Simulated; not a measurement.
The reference is NaI in the rock salt structure (space group Fm-3m, No. 225; a = 6.402 Å). Axes: x, y, z lie along the cube axes.

All numbers come from PBEsol, PAW, 420 eV (spin-orbit coupling left out).

Strains are applied to the cell and any free atomic positions relax; under biaxial strain the out-of-plane vector relaxes too.

One change was made to it. Results:

The energy goes up by 2.2 meV/atom; the valence-band top at Γ (three highest levels, from the VBM) goes from 0.00, 0.00, 0.00 eV to 0.00, -0.17, -0.17 eV.

What was done to the base?
A) biaxial strain +0.42 %, plane normal [111], relaxed out of plane
B) biaxial strain +2.08 %, plane normal [111], relaxed out of plane
C) biaxial strain −0.83 %, plane normal [111], relaxed out of plane
D) biaxial strain +0.83 %, plane normal [111], relaxed out of plane
E) biaxial strain −2.50 %, plane normal [111], relaxed out of plane

B, biaxial strain +2.08 %, plane normal [111], relaxed out of plane. For comparison, the energy relative to the base in the other runs: biaxial strain −0.83 %, plane normal [111], relaxed out of plane gives +0.4 meV/atom; biaxial strain −2.50 %, plane normal [111], relaxed out of plane gives +3.7 meV/atom; biaxial strain +0.42 %, plane normal [111], relaxed out of plane gives +0.1 meV/atom; biaxial strain +0.83 %, plane normal [111], relaxed out of plane gives +0.4 meV/atom.

Spin-orbit coupling, missing from the scalar runs, can matter with I. The levels and masses belong to the bands next to the band gap. No phonon test of stability was made.
